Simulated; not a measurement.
Here is the system:

A (111) slab of alpha cristobalite (SiO2), shown after relaxation, with vacuum along the third vector:

```xyz
45
Lattice="7.1885 0.0000 0.0000 3.5943 7.9569 0.0000 0.0000 0.0000 27.5000" Properties=species:S:1:pos:R:3 pbc="T T T"
O      3.9399     7.4665     7.1359
O      5.8981     7.0527     9.0184
Si     8.0904     0.0075     8.4710
O      7.7290     4.5405     8.8046
Si     1.3946     3.2158     9.1200
O      1.2924     1.7923     8.4614
Si     6.9909     5.9768     9.5765
O      7.0202     0.2044     9.7774
O      8.3339     6.7652    10.0362
O      2.5378     3.2961    10.2535
Si     5.5814     0.1259    10.5112
O      6.3069     5.1030    10.7651
O      4.5591     1.4376    10.3949
O      9.5154     7.9854    12.1185
Si     3.6040     2.4519    11.2462
O      4.3308     6.2315    12.0924
Si     5.3419     4.9706    12.0521
O      4.5106     3.5779    11.9686
Si     3.4550     7.2363    13.0176
O      2.7261     1.6806    12.3891
O      0.8622     0.3406    13.7498
O      6.2864     4.9475    13.3677
Si     1.8086     1.6639    13.7501
O      2.6920     6.3371    14.1322
O      8.0507     2.9871    13.7503
O      2.7261     1.6470    15.1109
Si     7.0492     4.0483    14.4824
O      8.1049     7.7067    15.5314
Si     8.9362     6.3140    15.4479
O      7.9250     5.0531    15.4076
Si     3.6040     0.8758    16.2539
O      5.9211     3.2992    15.3815
O      4.5591     1.8902    17.1051
O      2.7128     6.1816    16.7349
Si     5.5815     3.2018    16.9889
O      2.5378     0.0316    17.2465
O      4.7397     4.5194    17.4639
O      7.0203     3.1233    17.7225
Si     3.3967     5.3078    17.9235
O      1.2925     1.5355    19.0385
Si     1.3946     0.1119    18.3799
O      4.1347     6.7441    18.6954
Si     8.0904     3.3202    19.0290
O      9.4924     4.2319    18.4816
O      7.5341     3.8180    20.3640
```

Set-up: 45 atoms, O30Si15, 11.2 Å thick at the start; mesh 4x4x1; 0.025 eV smearing; dipole correction on; all atoms relaxed; start symmetry kept, larger cells not searched; no spin, no spin-orbit, no U.

Question: Estimate the electron affinity (the top vacuum level less the bulk crystal's conduction edge, lined up by the potential in the slab's middle, not the slab's own lowest empty level) that PBE returns for this input.

Answer: 4.17 eV

Question: Estimate the surface energy (mean of both faces) that PBE returns for this input.

Answer: 1.69 J/m^2

Question: What is the computed highest filled level below the top vacuum level (PBE)?

Answer: 7.00 eV

Question: What gap of the slab on its k-mesh does PBE give?

Answer: 1.39 eV
